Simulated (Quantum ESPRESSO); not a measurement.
# Quantum ESPRESSO run on RhS (P6_3mc, 4 atoms in the cell): self-consistent single point

Method of the run: PBEsol, GBRV 1.5 ultrasoft (PBESOL) pseudopotentials (plane waves; Quantum ESPRESSO 7.5).

Input as run:

```fortran
&CONTROL
  calculation = 'scf'
  outdir = './work'
  pseudo_dir = './'
  verbosity = 'high'
  tprnfor = .true.
  tstress = .true.
/
&SYSTEM
  ibrav = 0
  nat = 4
  ntyp = 2
  ecutwfc = 40
  ecutrho = 320
  occupations = 'smearing'
  smearing = 'gaussian'
  degauss = 0.0073499
/
&ELECTRONS
  conv_thr = 1.0d-10
  mixing_beta = 0.5
/
ATOMIC_SPECIES
Rh   102.9055  rh_pbesol_v1.4.uspp.F.UPF
S     32.0600  s_pbesol_v1.4.uspp.F.UPF
CELL_PARAMETERS {angstrom}
   3.6399997288     0.0000000000     0.0000000000
  -1.8199998644     3.1523322349     0.0000000000
   0.0000000000     0.0000000000     6.4340400000
ATOMIC_POSITIONS {crystal}
Rh    0.6666666667    0.3333333333    0.5058300000
Rh    0.3333333333    0.6666666667    0.0058300000
S     0.6666666667    0.3333333333    0.8691700000
S     0.3333333333    0.6666666667    0.3691700000
K_POINTS {automatic}
8 8 4  0 0 0
```

Output (repeated stretches shortened):

```
     Message from routine setup:
     using ibrav=0 with symmetry is DISCOURAGED, use correct ibrav instead
     G-vector sticks info
     --------------------
     sticks:   dense  smooth     PW     G-vecs:    dense   smooth      PW
     Sum        1039     511    163                48183    16951    2877

     bravais-lattice index     =            0
     lattice parameter (alat)  =       6.8786  a.u.
     unit-cell volume          =     498.2114 (a.u.)^3
     number of atoms/cell      =            4
     number of atomic types    =            2
     number of electrons       =        42.00
     number of Kohn-Sham states=           25
     kinetic-energy cutoff     =      40.0000  Ry
     charge density cutoff     =     320.0000  Ry
     scf convergence threshold =      1.0E-10
     mixing beta               =       0.5000
     number of iterations used =            8  plain     mixing
     Exchange-correlation= SLA  PW   PSX  PSC
                           (   1   4  10   8   0   0   0)

     crystal axes: (cart. coord. in units of alat)
               a(1) = (   1.000000   0.000000   0.000000 )
               a(2) = (  -0.500000   0.866025   0.000000 )
               a(3) = (   0.000000   0.000000   1.767594 )

     reciprocal axes: (cart. coord. in units 2 pi/alat)
               b(1) = (  1.000000  0.577350 -0.000000 )
               b(2) = (  0.000000  1.154701  0.000000 )
               b(3) = (  0.000000 -0.000000  0.565741 )

     ./rh_pbesol_v1.4.uspp.F.UPF
     Pseudo is Ultrasoft + core correction, Zval = 15.0
     Using radial grid of  969 points,  7 beta functions with:
     Q(r) pseudized with  8 coefficients,  rinner =    1.200   1.200   1.200
                                                       1.200   1.200

     ./s_pbesol_v1.4.uspp.F.UPF
     Pseudo is Ultrasoft + core correction, Zval =  6.0
     Using radial grid of  907 points,  6 beta functions with:
   [... lines left out ...]
         3        S      tau(   3) = (   0.5000000   0.2886751   1.5363393  )
         4        S      tau(   4) = (  -0.0000000   0.5773503   0.6525425  )

   Crystallographic axes

     site n.     atom                  positions (cryst. coord.)
         1        Rh     tau(   1) = (  0.6666667  0.3333333  0.5058300  )
         2        Rh     tau(   2) = (  0.3333333  0.6666667  0.0058300  )
         3        S      tau(   3) = (  0.6666667  0.3333333  0.8691700  )
         4        S      tau(   4) = (  0.3333333  0.6666667  0.3691700  )

     number of k points=    30  Gaussian smearing, width (Ry)=  0.0073
                       cart. coord. in units 2pi/alat
        k(    1) = (   0.0000000   0.0000000   0.0000000), wk =   0.0078125
        k(    2) = (   0.0000000   0.0000000   0.1414352), wk =   0.0156250
        k(    3) = (   0.0000000   0.0000000  -0.2828705), wk =   0.0078125
   [... 27 lines left out ...]

     Dense  grid:    48183 G-vectors     FFT dimensions: (  40,  40,  72)

     Smooth grid:    16951 G-vectors     FFT dimensions: (  27,  27,  50)

     Initial potential from superposition of free atoms

     starting charge      40.9997, renormalised to      42.0000

     negative rho (up, down):  1.118E-01 0.000E+00
     Self-consistent Calculation

     iteration #  1     ecut=    40.00 Ry     beta= 0.50
     Davidson diagonalization with overlap

---- Real-time Memory Report at c_bands before calling an iterative solver
           277 MiB given to the printing process from OS
            61 MiB allocation reported by mallinfo(arena+hblkhd)
------------------
     ethr =  1.00E-02,  avg # of iterations =  2.9

     negative rho (up, down):  1.147E-01 0.000E+00

     total energy              =    -389.98702166 Ry
     estimated scf accuracy    <       0.98973411 Ry

     iteration #  2     ecut=    40.00 Ry     beta= 0.50
     Davidson diagonalization with overlap

---- Real-time Memory Report at c_bands before calling an iterative solver
           313 MiB given to the printing process from OS
            77 MiB allocation reported by mallinfo(arena+hblkhd)
------------------
     ethr =  2.36E-03,  avg # of iterations =  2.0

     negative rho (up, down):  1.134E-01 0.000E+00

     total energy              =    -390.22548544 Ry
   [... lines left out ...]
     estimated scf accuracy    <       0.00579877 Ry

   [... 8 blocks of this kind left out ...]

     iteration # 12     ecut=    40.00 Ry     beta= 0.50
     Davidson diagonalization with overlap

---- Real-time Memory Report at c_bands before calling an iterative solver
           317 MiB given to the printing process from OS
            81 MiB allocation reported by mallinfo(arena+hblkhd)
------------------
     ethr =  2.42E-13,  avg # of iterations =  2.2

     negative rho (up, down):  1.140E-01 0.000E+00

     total energy              =    -390.41136307 Ry
     estimated scf accuracy    <          1.1E-10 Ry

     iteration # 13     ecut=    40.00 Ry     beta= 0.50
     Davidson diagonalization with overlap

---- Real-time Memory Report at c_bands before calling an iterative solver
           317 MiB given to the printing process from OS
            81 MiB allocation reported by mallinfo(arena+hblkhd)
------------------
     ethr =  2.42E-13,  avg # of iterations =  1.8

     negative rho (up, down):  1.140E-01 0.000E+00
     End of self-consistent calculation

          k = 0.0000 0.0000 0.0000 (  2065 PWs)   bands (ev):

   -35.4873 -35.4873 -35.4849 -35.4849 -35.4047 -35.3868  -3.7165  -2.9937
     4.8441   5.1890   5.4463   5.4463   5.7874   5.7874   8.4572   8.4572
     8.9733   8.9733   9.1317  12.2159  12.2159  13.1973  13.7318  13.8901
    13.8901

     occupation numbers
     1.0000   1.0000   1.0000   1.0000   1.0000   1.0000   1.0000   1.0000
     1.0000   1.0000   1.0000   1.0000   1.0000   1.0000   1.0000   1.0000
     1.0000   1.0000   1.0000   0.0000   0.0000   0.0000   0.0000   0.0000
     0.0000

          k = 0.0000 0.0000 0.1414 (  2106 PWs)   bands (ev):

   -35.4870 -35.4870 -35.4853 -35.4853 -35.4023 -35.3897  -3.6164  -3.1055
     4.8233   5.0800   5.4861   5.4861   5.7258   5.7258   8.5438   8.5438
     8.9151   8.9151   9.7018  12.4082  12.4082  12.4313  13.5833  13.5833
    14.3663

     occupation numbers
     1.0000   1.0000   1.0000   1.0000   1.0000   1.0000   1.0000   1.0000
     1.0000   1.0000   1.0000   1.0000   1.0000   1.0000   1.0000   1.0000
     1.0000   1.0000   1.0000   0.0000   0.0000   0.0000   0.0000   0.0000
     0.0000

   [... 28 blocks of this kind left out ...]

     the Fermi energy is    11.0662 ev

!    total energy              =    -390.41136307 Ry
     estimated scf accuracy    <          1.9E-12 Ry
     smearing contrib. (-TS)   =      -0.00120906 Ry
     internal energy E=F+TS    =    -390.41015402 Ry

     The total energy is F=E-TS. E is the sum of the following terms:
     one-electron contribution =    -138.66631137 Ry
     hartree contribution      =      92.94501778 Ry
     xc contribution           =     -76.27091478 Ry
     ewald contribution        =    -268.41794564 Ry

     convergence has been achieved in  13 iterations

     negative rho (up, down):  1.140E-01 0.000E+00

     Forces acting on atoms (cartesian axes, Ry/au):

     atom    1 type  1   force =     0.00000000   -0.00000000    0.00080159
     atom    2 type  1   force =     0.00000000    0.00000000    0.00080159
     atom    3 type  2   force =     0.00000000    0.00000000   -0.00080159
     atom    4 type  2   force =     0.00000000    0.00000000   -0.00080159

     Total force =     0.001603     Total SCF correction =     0.000000

     negative rho (up, down):  1.140E-01 0.000E+00
          total   stress  (Ry/bohr**3)                   (kbar)     P=      -74.48
  -0.00053271  -0.00000000   0.00000000          -78.36       -0.00        0.00
  -0.00000000  -0.00053271   0.00000000           -0.00      -78.36        0.00
   0.00000000   0.00000000  -0.00045350            0.00        0.00      -66.71

   JOB DONE.
```

The run converged in 13 iterations.

The starting cell comes from a database of computed structures (which also holds hypothetical and non-ambient phases and stackings), without a prior relaxation at this level. Spin polarisation is off. With a pressure of about -7 GPa the cell is away from its equilibrium volume at this level.

Cost on one core of a shared machine: roughly 30 s.
